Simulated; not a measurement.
Consider AlN in the zinc blende structure (space group F-43m, No. 216; a = 4.403 Å). Axes: x, y, z lie along the cube axes.

Level of theory: Kohn–Sham DFT with the PBE functional, run with PAW and 420 eV plane waves, scalar-relativistic without spin-orbit coupling.

Strains are applied to the cell and any free atomic positions relax.

One change was made to it. Results:

```json
[
 {"quantity": "valence-band top at Γ (three highest levels, from the VBM)", "base": "0.00, 0.00, 0.00 eV", "after": "0.00, -0.07, -0.14 eV"},
 {"quantity": "energy relative to the base (free energy F)", "base": "0 meV/atom", "after": "+1.7 meV/atom"}
]
```

Problem. What was done to the base?
A. tensor shear ε_xy = +1.71 %
B. tensor shear ε_xy = +2.00 %
C. tensor shear ε_xy = +0.86 %

Solution. C, tensor shear ε_xy = +0.86 %. For comparison, the valence-band top at Γ in the other runs: tensor shear ε_xy = +1.71 % gives 0.00, -0.15, -0.28 eV; tensor shear ε_xy = +2.00 % gives 0.00, -0.18, -0.33 eV.

The levels and masses belong to the bands next to the band gap. Stability against distortions was not tested. This is not the structure that AlN has at room temperature and ambient pressure.
